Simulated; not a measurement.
The starting structures come from a database of crystals and need not be the phases stable at ambient conditions.

By PBEsol, the system below comes out a metal.

Without scattering a metal conducts by its projected Fermi surface.

Here is the system:

```
BeCo
1.0
    2.57175     0.00000     0.00000
    0.00000     2.57175     0.00000
    0.00000     0.00000     2.49460
Be Co
1 1
Direct
  0.00000   0.00000   0.00000
  0.50000   0.50000   0.50000
```

Space group of this cell: P4/mmm. The cell is strained (lengths along the current scaled by 0.97, ions clamped); by PBEsol its mean pressure is 5.5 GPa.

Converged moments, in the order of the atoms: 0.02 and −0.36 μB, so spin up is the minority spin.

The current flows along the normal of the first two printed cell vectors, the (001) (indices of the unstrained crystal) plane of the conventional cell. No spin-orbit coupling; the value is a mean over 0.1 eV about the Fermi level. The run is spin-polarised; the ferromagnetic order is imposed and was not compared with others.

State the ballistic conductance per area according to PBEsol.

1.6 × 10¹⁵ S/m² for both spins, 1.1 from spin up and 0.53 from spin down (polarisation 33 %).
